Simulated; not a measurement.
## BeO: point defects

Base system: a 32-atom supercell of BeO in the wurtzite structure (space group P6_3mc, No. 186; a = 2.7118 Å, c = 4.4046 Å) at its relaxed geometry.

One neutral defect a cell, atoms relaxed at fixed cell.

Levels (PAW): PBE (420 eV, scalar-relativistic without spin-orbit coupling); PBEsol (420 eV, no spin-orbit coupling).

The base cell above is that of PBE; each level relaxes its own structures.

| case | gap of the supercell, PBE | gap of the supercell, PBEsol |
|---|---|---|
| Li interstitial (started about 1.6 Å from the nearest host atom) | 0.58 eV | 0.44 eV |
| Ba on a Be site | 5.51 eV | 5.40 eV |
| V on a Be site | 0.39 eV | 0.24 eV |

PBE lies above PBEsol in every row, by roughly 0.1 eV. They put the cases in the same order.

The magnetic state is the one reached from the starting moments; the real material's order can differ, and small cells can't hold many antiferromagnetic ones. In so small a cell the defect repeats every few ångströms: this is an ordered compound, not a dilute defect. The gaps are read on a Γ-centred 5×5×5 k-mesh and are upper bounds. Seeded moments were not kept for Ba on a Be site. Where the two band edges lie in opposite spin channels, the gap is a spin-flip gap.
